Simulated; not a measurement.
This concerns the energy of the free Cs2O(0001) layer (cell A) over Cs2O (R-3m). Reaction: Cs2O (R-3m) → cell A. A negative value means that the right-hand side lies lower. The value is per atom of the right-hand side.

Cell A: a layer of Cs2O (R-3m), 3 atoms, hexagonal cell of 4.25 Å (15.7 Å²), symmetry P-3m1 within 0.02 Å, 3.0 Å thick under 16 Å of vacuum, in-plane vectors held at the crystal's; planes from bottom to top: Cs | O | Cs; all atoms within 0.5 Å of the crystal's sites, in a cell too small to show a reconstruction; spin state with PBE: run without spin, k-point mesh 8×8×1.
```
CELL_PARAMETERS angstrom
      4.25187     0.00000     0.00000
     -2.12594     3.68223     0.00000
      0.00000     0.00000    19.48587
ATOMIC_POSITIONS crystal
  Cs 0.33333 0.66667 0.42228
  O  0.00000 0.00000 0.50000
  Cs 0.66667 0.33333 0.57772
```

Reference: Cs2O (R-3m), 3 atoms in the cell, the relaxed perfect crystal repeated, atoms not moved again, k-point mesh 8×8×5 on the run's own vectors.

Computed with an electronic-structure code (plane waves, PAW), the program's default PAW set, cutoff 420 eV. The structures are at rest with PBE, within the held lattices; other levels are single points on them. HSE06 runs on coarser k-point meshes, mended by the PBE difference between the two meshes. Neutral cells; Fermi-Dirac smearing of at most 0.05 eV in the solids, energies taken to zero width. The lattices are those relaxed with PBE without dispersion, so at other levels the solids can be strained. In Cs2O this sets the layers 7.53 Å apart, much too far, and a level without dispersion misses most of the binding between them. A dispersion term (D3(BJ), or D4 for r2SCAN) was computed beside these levels and is taken off wherever the name lacks it. Nuclei at rest; no vibrational terms. Spin-orbit coupling is left out.

### Question
Estimate the value that HSE06 returns for this input.

### Answer
3 meV/atom, for Cs2O (R-3m) → cell A.

The program is a quantum-chemistry and plane-wave code.
